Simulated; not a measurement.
Slip on {112} along 1/2<111> across bcc crystals. Tilted periodic cells with one fault, atoms relaxed along the normal alone, height of the stack held; peaks read from 12 or 18 points a line.

Candidates: Ba (bcc), cut in the gap of 2.05 Å; Mo (bcc), cut in the gap of 1.29 Å; Na (bcc), cut in the gap of 1.71 Å; Ta (bcc), cut in the gap of 1.36 Å. No spin-orbit coupling.

Put the candidates in order of highest fault energy, lowest first, for PBE.

Na (bcc), cut in the gap of 1.71 Å (0.057 J/m²), Ba (bcc), cut in the gap of 2.05 Å (0.14 J/m²), Ta (bcc), cut in the gap of 1.36 Å (0.84 J/m²), Mo (bcc), cut in the gap of 1.29 Å (1.5 J/m²)
